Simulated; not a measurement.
Effect of biaxial strain −3.17 %, plane normal [001], relaxed out of plane on MoSi2

Base system: MoSi2 (space group I4/mmm, No. 139; a = 3.2022 Å, c = 7.8195 Å). Axes: x, y, z lie along a, b, c of the conventional cell.

Now apply this change: biaxial strain −3.17 %, plane normal [001], relaxed out of plane (Cartesian); in-plane vectors clamped, the third vector and the atoms free.

Calculations: r2SCAN, PAW, 500 eV (without spin-orbit coupling), earlier PAW set. k-mesh 14×14×14 (Γ-centred); smearing 0.05 eV (Fermi–Dirac).

The volume per atom drops by 0.67 Å³, from 13.36 Å³ to 12.69 Å³ and the space group is still I4/mmm (No. 139). The shortest interatomic distance falls by 0.022 Å to 2.554 Å and the energy goes up by 45 meV/atom. The pressure (mean of the normal stresses, compression positive) goes from zero to 11.9 GPa and the band gap is still zero. The out-of-plane strain amounts to +1.29 % (rough).

Without a gap, meshes like the base's 14×14×14 leave anisotropic stresses uncertain by several tenths of a GPa, and small strain energies with them. Whether these cells are dynamically stable was not tested. The final runs are not spin-polarised.
